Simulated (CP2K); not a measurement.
# Several settings converged on Pb (Fm-3m, 1 atom in the cell)

```
CELL_PARAMETERS angstrom
      3.48968     0.00000     0.00000
      1.74484     3.02215     0.00000
      1.74484     1.00738     2.84931
ATOMIC_POSITIONS crystal
  Pb 0.00000 0.00000 0.00000
```

Base method: CP2K with PBE, GPW, DZVP-MOLOPT-SR-GTH basis, GTH-PBE potentials (GTH_POTENTIALS).

Base settings: CUTOFF = 400 Ry; REL_CUTOFF = 60 Ry; SMEAR/METHOD = GAUSSIAN; SIGMA = 0.1 eV; KPOINTS/SCHEME = MONKHORST-PACK 5 5 5; XC_FUNCTIONAL = PBE; Pb/BASIS_SET = DZVP-MOLOPT-SR-GTH-q4; Pb/POTENTIAL = GTH-PBE-q4; METHOD = GPW; EPS_DEFAULT = 1e-10.

**The k-point mesh at a smearing width of 0.02 eV**

In this ladder: SIGMA = 0.02 eV. Moved along: GAMMA_CENTERED.

Only quantities that move along the ladder and can be compared are tabulated.

```tsv
KPOINTS/SCHEME	free energy less the last step's (meV/atom)	pressure (GPa)
MONKHORST-PACK 4 4 4	167.40	2.63
MONKHORST-PACK 5 5 5	34.70	2.63
MONKHORST-PACK 6 6 6	104.45	4.12
MONKHORST-PACK 7 7 7	-12.39	3.60
MONKHORST-PACK 9 9 9	-21.38	2.97
MONKHORST-PACK 10 10 10	-3.21	2.78
MONKHORST-PACK 13 13 13	-3.31	3.06
MONKHORST-PACK 15 15 15	-5.77	2.90
MONKHORST-PACK 18 18 18	0.00	2.99
```

Coarsest KPOINTS/SCHEME that holds the pressure within 0.5 GPa of the last step, with all finer ones: MONKHORST-PACK 9 9 9; the step before is off by 0.61 GPa.

Coarsest KPOINTS/SCHEME that holds the free energy within 5 meV/atom: not settled: the last two steps still differ by 5.8 meV/atom, over half the tolerance, so the ladder does not show it.

Two neighbours can agree and both be off: MONKHORST-PACK 10 10 10 and MONKHORST-PACK 13 13 13 differ by 0.10 meV/atom in the free energy, yet lie about 3.3 meV/atom from the last step.

**The width of Fermi-Dirac smearing**

In this ladder: SMEAR/METHOD = FERMI_DIRAC; SIGMA = default; KPOINTS/SCHEME = MONKHORST-PACK 8 8 8; GAMMA_CENTERED = T.

Narrow widths need finer meshes than wide ones, so the last steps can hold mesh noise.

Only quantities that move along the ladder and can be compared are tabulated; pressure and forces are left out, as mesh noise rules them at narrow widths.

```tsv
ELECTRONIC_TEMPERATURE	free energy less the last step's (meV/atom)	energy extrapolated to zero width less the last step's (meV/atom)
11604.5 K	-865.63	20.80
5802.26 K	-200.44	11.95
3481.36 K	-67.61	1.87
2320.9 K	-28.83	-0.39
1160.45 K	-5.99	0.03
580.23 K	0.00	0.00
```

Widest ELECTRONIC_TEMPERATURE that holds the energy extrapolated to zero width within 0.5 meV/atom of the last step, with all finer ones: 2320.9 K; the step before is off by 1.9 meV/atom.

Widest ELECTRONIC_TEMPERATURE that holds the free energy within 5 meV/atom: not settled: the last two steps still differ by 6.0 meV/atom, over half the tolerance, so the ladder does not show it.

The extrapolation to zero width removes most of the smearing's effect on the energy.

**The width of cold smearing**

In this ladder: SMEAR/METHOD = MARZARI_VANDERBILT; KPOINTS/SCHEME = MONKHORST-PACK 8 8 8; GAMMA_CENTERED = T.

Narrow widths need finer meshes than wide ones, so the last steps can hold mesh noise.

Only quantities that move along the ladder and can be compared are tabulated; pressure and forces are left out, as mesh noise rules them at narrow widths.

```csv
SIGMA,free energy less the last step's (meV/atom)
1 eV,4.07
0.5 eV,0.99
0.3 eV,1.05
0.2 eV,0.80
0.1 eV,0.30
0.05 eV,0.00
```

Widest SIGMA that holds the free energy within 2 meV/atom of the last step, with all finer ones: 0.5 eV; the step before is off by 4.1 meV/atom.

On the base run: the starting cell has typed, rounded lattice constants, without a prior relaxation at this level. Its lattice was rescaled by up to half a per cent. Values carry the incompleteness of an atom-centred basis. Without a gap this mesh is coarse (it stands for a supercell whose shortest vector is 17 Å).

Left out of this page: 4 runs of the series outside the window shown, repeating another row's setting, or not comparable.
